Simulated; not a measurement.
Take BaTe in the rock salt structure (space group Fm-3m, No. 225) as the base.

```
CELL_PARAMETERS angstrom
      0.00000     3.53221     3.53221
      3.53221     0.00000     3.53221
      3.53221     3.53221     0.00000
ATOMIC_POSITIONS crystal
  Ba 0.00000 0.00000 0.00000
  Te 0.50000 0.50000 0.50000
```

Cartesian axes are those of the cell as printed.

The values are results of PBE (PAW; 420 eV plane waves; no spin-orbit coupling), not measurements.

The change: the cell is scaled by 1.0150 in all directions, atoms relaxed at fixed cell.

Task: Predict the stress tensor and what it implies for the stiffness.

Result: Stress of the strained cell less that of the base (GPa, compression positive):
```
  -1.16    0.00    0.00
   0.00   -1.16    0.00
   0.00    0.00   -1.16
```

Then B = −ΔP/(ΔV/V₀) with ΔV/V₀ = 0.0457 gives secant stiffness values (nonlinear terms included at this strain): B ≈ 25 GPa.

As a check, the harmonic strain energy −½ V₀ Δσ:ε is 7.2 meV/atom; the computed energy rise is 7.6 meV/atom.

Stability against distortions was not tested.
